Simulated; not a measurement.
A structure of (Ru,Rh) alloy cell RhRu (hexagonal close-packed start) off equilibrium:

```
CELL_PARAMETERS angstrom
     -0.00019    -4.73569    -4.35476
     -0.00067     4.73396    -4.35289
      5.46554     0.00059     4.35436
ATOMIC_POSITIONS crystal
  Ru 0.58236 0.41583 0.24746
  Ru 0.20983 0.54859 0.00197
  Rh 0.70762 0.04282 0.00278
  Rh 0.33723 0.16910 0.75331
  Rh 0.46035 0.79340 0.49750
  Rh 0.95455 0.28826 0.49911
  Ru 0.08259 0.91294 0.24617
  Ru 0.83350 0.66301 0.75305
  Ru 0.54172 0.20905 0.49518
  Rh 0.16868 0.33292 0.24843
  Ru 0.66262 0.82708 0.24586
  Ru 0.28920 0.95505 0.00575
  Rh 0.41807 0.58326 0.75103
  Rh 0.91744 0.08451 0.75192
  Rh 0.03763 0.70813 0.49949
  Ru 0.79660 0.46604 0.00101
```

Computed with r2SCAN (plane waves to 500 eV, PAW). Scalar-relativistic, without spin–orbit coupling; the runs are not spin-polarised. Its k-point mesh 6×6×6, Fermi–Dirac width 0.05 eV.

Task: What forces act on the atoms (eV/Å, in the order given), and what is the pressure?

Result: 
```json
[
 {"atom": "Ru1", "Fx": "0.151", "Fy": "0.100", "Fz": "0.057"},
 {"atom": "Ru2", "Fx": "-0.068", "Fy": "-0.228", "Fz": "0.194"},
 {"atom": "Rh3", "Fx": "-0.086", "Fy": "-0.027", "Fz": "0.088"},
 {"atom": "Rh4", "Fx": "-0.067", "Fy": "0.091", "Fz": "-0.059"},
 {"atom": "Rh5", "Fx": "-0.149", "Fy": "-0.133", "Fz": "-0.081"},
 {"atom": "Rh6", "Fx": "0.230", "Fy": "0.001", "Fz": "0.047"},
 {"atom": "Ru7", "Fx": "0.082", "Fy": "0.223", "Fz": "-0.082"},
 {"atom": "Ru8", "Fx": "-0.162", "Fy": "0.119", "Fz": "-0.161"},
 {"atom": "Ru9", "Fx": "0.228", "Fy": "-0.074", "Fz": "0.106"},
 {"atom": "Rh10", "Fx": "0.009", "Fy": "-0.091", "Fz": "-0.037"},
 {"atom": "Ru11", "Fx": "0.199", "Fy": "0.207", "Fz": "-0.075"},
 {"atom": "Ru12", "Fx": "-0.152", "Fy": "-0.068", "Fz": "-0.234"},
 {"atom": "Rh13", "Fx": "0.172", "Fy": "0.042", "Fz": "-0.017"},
 {"atom": "Rh14", "Fx": "-0.262", "Fy": "0.159", "Fz": "-0.009"},
 {"atom": "Rh15", "Fx": "-0.021", "Fy": "-0.053", "Fz": "0.048"},
 {"atom": "Ru16", "Fx": "-0.104", "Fy": "-0.268", "Fz": "0.216"}
]
```

Pressure: -9.68 GPa.
